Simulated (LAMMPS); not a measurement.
Pressure dependence of Si (diamond structure) at 1010 K, from the crystal.

All values are model results, not measurements: classical MD, pair style edip, file Si.edip (LAMMPS).

| P (GPa) | state | volume | coordination number |
|---|---|---|---|
| 0 | crystal; no diffusion seen in 30 ps | 20.0895 ± 0.0007 Å³/atom | 4.00 (counted to 2.94 Å) |
| 2 | crystal; no diffusion seen in 30 ps | 19.7103 ± 0.0006 Å³/atom | 4.00 (counted to 2.94 Å) |
| 5 | crystal; no diffusion seen in 30 ps | 19.1613 ± 0.0004 Å³/atom | 4.00 (counted to 2.90 Å) |

Caution (rows 2; 5): a run this short can hold a crystal over, or a liquid under, the potential's own melting point, which these runs don't give.

Estimate the isothermal bulk modulus at zero pressure. A parabola P(ln V) through the three points gives −dP/d ln V of roughly 100 GPa at zero pressure (rounded to two significant figures).

States go by the mean squared displacement: a species diffuses where it passes 1.5 Å², still rises and gives D over 1e-6 cm²/s; a crystal has left its structure where atoms lie 0.35 Å off their sites on average or a cubic box changes its shape by 3 %, or the axial ratios of another lie 8 % off the starting cell's, which the potential's own relaxation can also do.

Uncertainties are statistical and leave out the potential's own error.
